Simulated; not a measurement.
MoTe2 (2H layers), cell Te48Mo24, with the crystal as the starting point [in the run: it stayed crystalline; mean temperature 287 K (target 300 K)]; MD at a mean temperature of 287 K and a mean pressure of 0.0 GPa, 2.7 ps sampled (in preparation the cell's angles were held), k-points: Γ only, no spin polarisation or spin-orbit coupling.

Prepared at the same level. On the run's last frame a denser k-mesh moved the forces by 0.068 eV/Å rms, the static pressure by -0.33 GPa and the free energy by -17 meV/atom, which is about how far such values are converged. Warnings of the run: datasets by core, stress scf threshold loose, symmetry auto disabled.

Problem. Predict the Mo-Te-Mo angle; first peak of g(Mo-Mo) from PBE + D3(BJ), large-core Te run with an electronic-structure code.

Solution. 
| Item | Result |
|---|---|
| Mo-Te-Mo angle | mean 80°, spread 3°, most frequent near 80° |
| first peak of g(Mo-Mo) | 3.50 Å, height 13.4 |
